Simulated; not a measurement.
## Response to strain in Cs2AgBiBr6

Consider Cs2AgBiBr6 (space group Fm-3m, No. 225; a = 10.9963 Å).

Strains are applied to the cell and any free atomic positions relax.

Method: LDA, PAW, cutoff 420 eV, no spin-orbit coupling.

```tsv
isotropic strain (%)	band gap (eV)
-3	0.78
-2.25	0.82
-1.5	?
-0.75	0.90
0	0.94
```

Problem. Fit E_g = E₀ + Dε (ε in %) to the rows shown and predict the withheld row.

Solution. Least squares on the printed values gives E₀ = 0.94 eV, D = 53.3 meV per % of strain (largest residual 0.00 eV); this predicts 0.86 eV, and the run gives 0.86 eV, in agreement.

With Bi present, leaving out spin-orbit coupling can change the band edges. No phonon test of stability was made.
